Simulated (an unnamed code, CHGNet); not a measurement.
**Zr2Si (I4/mcm, No. 140, 6 atoms in the primitive cell, a and c of the conventional body-centred cell with 12; start mp-1278): properties by level of theory**

```csv
level (code),lattice parameter a (Å),c axis length (Å)
CHGNet 0.3.0,6.536,5.514
PBEsol (unnamed code),6.552,5.269
PBE-D4 (unnamed code),6.583,5.285
```

Caveats: the relaxation could not lower the start's symmetry, so the cell can be a saddle point above a distorted one (CHGNet 0.3.0, PBEsol, PBE-D4). The unnamed code's density-functional and Hartree–Fock values are scalar-relativistic unless marked +SOC, with PAW data made under PBE.

Computed values are for the static lattice.

A start named mp-… is a Materials Project structure, which need not be a measured phase.

The unnamed code is an electronic-structure program.
